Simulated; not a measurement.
A 120-atom cell of Be on the Al site in corundum, charge −1, off equilibrium (a step of a relaxation). Calculation: PBE, PAW (plane waves to 420 eV). 2×2×2 Γ-centred k-points, no spin polarisation. The relaxation began from host sites, with small random moves.

```
120
Lattice="9.618 0.000 0.000 -4.809 8.329 0.000 0.000 0.000 13.125" Properties=species:S:1:pos:R:3 pbc="T T T"
Be     0.036     0.017     1.985
Al    -0.019    -0.041     4.582
Al     0.005     0.007     8.507
Al    -0.019    -0.057    11.185
Al    -0.051     2.799     0.225
Al     0.009     2.792     4.071
Al     0.007     2.779     6.804
Al    -0.002     2.775    10.682
Al     2.436     1.411     2.389
Al     2.408     1.380     6.315
Al     2.396     1.390     8.993
Al     2.361     1.429    12.884
O     -0.693     1.237     3.298
O     -1.661     2.884     9.845
O     -0.712     1.525    11.982
O     -1.467     2.771     5.464
O      1.508    -0.048     3.288
O      0.731     1.282     9.843
O      0.734     1.473     5.521
O     -0.728     4.049    12.032
O      1.660     0.110     7.654
O      0.907     1.342     1.123
O      1.464     2.775    12.028
O      0.728     4.050     5.466
O      3.104     0.131     1.137
O      1.669     2.664     7.647
O      3.328     0.002     9.845
O      1.641     2.850     3.245
O      3.871     1.393     7.651
O      3.147     2.662     1.099
Al    -2.400     4.157     1.941
Al    -2.401     4.157     4.626
Al    -2.404     4.168     8.512
Al    -2.408     4.168    11.177
Al    -2.455     6.948     0.278
Al    -2.361     6.966     4.161
Al    -2.397     6.939     6.805
Al    -2.398     6.945    10.685
Al    -0.001     5.557     2.426
Al    -0.009     5.551     6.315
Al    -0.007     5.548     8.999
Al    -0.008     5.550    12.881
O     -3.088     5.460     3.301
O     -4.069     7.062     9.842
O     -3.135     5.672    12.033
O     -3.925     6.926     5.437
O     -0.935     4.160     3.274
O     -1.666     5.433     9.838
O     -1.666     5.674     5.469
O     -3.146     8.157    12.020
O     -0.742     4.283     7.661
O     -1.478     5.546     1.096
O     -0.939     6.936    12.028
O     -1.672     8.216     5.461
O      0.732     4.277     1.102
O     -0.743     6.822     7.654
O      0.927     4.166     9.836
O     -0.742     7.053     3.288
O      1.481     5.554     7.654
O      0.736     6.836     1.090
Al     4.817     0.002     1.945
Al     4.802    -0.002     4.616
Al     4.813     0.005     8.509
Al     4.804    -0.004    11.191
Al     4.812     2.776     0.238
Al     4.805     2.768     4.127
Al     4.807     2.785     6.806
Al     4.810     2.783    10.685
Al     7.249     1.431     2.457
Al     7.216     1.395     6.311
Al     7.215     1.391     8.989
Al     7.181     1.395    12.928
O      4.072     1.279     3.289
O      3.146     2.896     9.846
O      4.078     1.499    12.038
O      3.339     2.780     5.461
O      6.335    -0.025     3.275
O      5.543     1.275     9.852
O      5.549     1.502     5.477
O      4.071     4.060    12.034
O      6.481     0.116     7.664
O      5.746     1.384     1.088
O      6.279     2.785    12.031
O      5.538     4.056     5.466
O      7.911     0.159     1.097
O      6.482     2.667     7.650
O      8.139     0.003     9.838
O      6.486     2.889     3.281
O      8.678     1.383     7.658
O      7.899     2.658     1.126
Al     2.406     4.173     1.942
Al     2.409     4.162     4.615
Al     2.413     4.166     8.506
Al     2.397     4.165    11.179
Al     2.372     6.920     0.293
Al     2.379     6.897     4.160
Al     2.412     6.937     6.812
Al     2.398     6.935    10.692
Al     4.791     5.495     2.433
Al     4.804     5.556     6.309
Al     4.811     5.561     8.995
Al     4.793     5.535    12.823
O      1.675     5.435     3.285
O      0.741     7.047     9.847
O      1.668     5.673    12.037
O      0.928     6.933     5.470
O      3.871     4.157     3.281
O      3.140     5.439     9.853
O      3.147     5.660     5.468
O      1.664     8.223    12.028
O      4.069     4.285     7.658
O      3.300     5.591     1.065
O      3.860     6.998    12.036
O      3.154     8.229     5.412
O      5.553     4.275     1.090
O      4.067     6.824     7.650
O      5.744     4.163     9.852
O      4.036     7.078     3.322
O      6.280     5.546     7.662
O      5.516     6.792     1.133
```

Q: Which atoms (counted from 1) feel the largest forces, and how much energy is released by the end of this relaxation?

A: 
| atom | Fx | Fy | Fz | size (eV/Å) |
|---|---|---|---|---|
| Al99 | 0.78 | 3.02 | -0.11 | 3.12 |
| Al9 | -1.89 | -1.68 | 0.59 | 2.59 |
| Al69 | 1.07 | -2.11 | -0.17 | 2.38 |
| Al95 | 1.01 | 1.90 | -0.06 | 2.15 |
| Al102 | 0.33 | 1.47 | 1.47 | 2.10 |
| O114 | -1.12 | -0.05 | 1.75 | 2.08 |
Relaxation lowers the energy by 2.01 eV.
